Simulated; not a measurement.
**Short convergence ladders for ZnTe (R3m, 2 atoms in the cell)**

```
ZnTe
1.0
    0.00000     3.04085     3.04085
    3.04085     0.00000     3.04085
    3.04085     3.04085     0.00000
Zn Te
1 1
Cartesian
  0.02887   0.02887   0.02887
  1.52042   1.52042   1.52042
```

Base method: PBE (plane waves, PAW).

Base settings: basis.ecutwfc = 420 eV; kpoints.mp_grid.grid = 7 7 7; hamiltonian.xc = pbe; hamiltonian.pseudopotentials = {kind: paw} (the program's default PAW files); scf.occupations.method = fermi_dirac; scf.occupations.width = 0.05 eV.

The count of work is k-points × plane waves × bands × iterations; it is no time. 

**The cutoff for other potential files**

Level: DFT, PBE, plane waves, harder PAW files (source: dft).

In this ladder: hamiltonian.pseudopotentials = {kind: paw, source: dft}.

The second cell is the first with its lattice scaled by 0.98.

The mesh stays at the base's, so the ladder's end is converged at best in this setting alone.

The first pressure column holds the program's estimate of the finite-basis (Pulay) stress, which hides part of the cutoff error; the other is without it.

Only quantities that move along the ladder and can be compared are tabulated.

```csv
basis.ecutwfc,free energy less the last step's (meV/atom),energy of the compressed cell less the first (meV/atom),pressure (GPa),pressure without the Pulay estimate (GPa),largest difference of a force vector from the last step's (eV/Å),count of work / last
295 eV,24037.15,-159.86,5.34,-626.41,0.122,0.12
365 eV,4374.09,49.89,2.07,-150.87,0.009,0.17
460 eV,309.96,42.75,2.43,-14.60,0.004,0.20
560 eV,6.56,42.97,2.39,1.73,0.000,0.27
660 eV,0.58,42.89,2.39,2.38,0.000,0.34
790 eV,0.26,42.89,2.39,2.39,0.000,0.44
990 eV,0.12,42.89,2.39,2.38,0.000,0.64
1320 eV,0.00,42.88,2.39,2.38,0.000,1.0
```

Coarsest basis.ecutwfc that holds the pressure without the Pulay estimate within 0.2 GPa of the last step, with all finer ones: 660 eV, at 0.34 of the last step's count of work; the step before is off by 0.66 GPa.

Coarsest basis.ecutwfc that holds the energy of the compressed cell less the first within 0.2 meV/atom of the last step, with all finer ones: 460 eV, at 0.20 of the last step's count of work; the step before is off by 7.0 meV/atom.

Coarsest basis.ecutwfc that holds the forces within 0.005 eV/Å of the last step, with all finer ones: 460 eV, at 0.20 of the last step's count of work; the step before is off by 0.009 eV/Å.

The energy difference between the two cells stays within 1 meV/atom of the last step's from 460 eV on, the total only from 660 eV on: much of the error is common to both cells and cancels.

At the lowest cutoff the pressure without the Pulay estimate lies 629 GPa under the last step's, the usual sign of Pulay stress in an incomplete plane-wave basis.

**The density cutoff**

The second cell is the first with its lattice scaled by 0.98.

The mesh stays at the base's, so the ladder's end is converged at best in this setting alone.

Only quantities that move along the ladder and can be compared are tabulated.

```tsv
basis.ecutrho_ratio	free energy less the last step's (meV/atom)	energy of the compressed cell less the first (meV/atom)	pressure (GPa)
2	-6.10	42.07	2.59
3	-0.09	42.70	2.38
4	0.00	42.72	2.37
5	0.00	42.72	2.37
6	0.00	42.72	2.37
8	0.00	42.72	2.37
10	0.00	42.72	2.37
12	0.00	42.72	2.37
16	0.00	42.72	2.37
```

Coarsest basis.ecutrho_ratio that holds the energy of the compressed cell less the first within 0.2 meV/atom of the last step, with all finer ones: 3; the step before is off by 0.65 meV/atom.

Coarsest basis.ecutrho_ratio that holds the pressure within 0.2 GPa of the last step, with all finer ones: 3; the step before is off by 0.22 GPa.

Coarsest basis.ecutrho_ratio that holds the free energy within 1 meV/atom of the last step, with all finer ones: 3; the step before is off by 6.1 meV/atom.

The energy difference between the two cells stays within 1 meV/atom of the last step's from 2 on, the total only from 3 on: much of the error is common to both cells and cancels.

On the base run: the starting cell has typed, rounded lattice constants, without a prior relaxation at this level. Its lattice was rescaled by up to half a per cent. One atom was moved a little off its site on purpose.

Keys are those of the program.
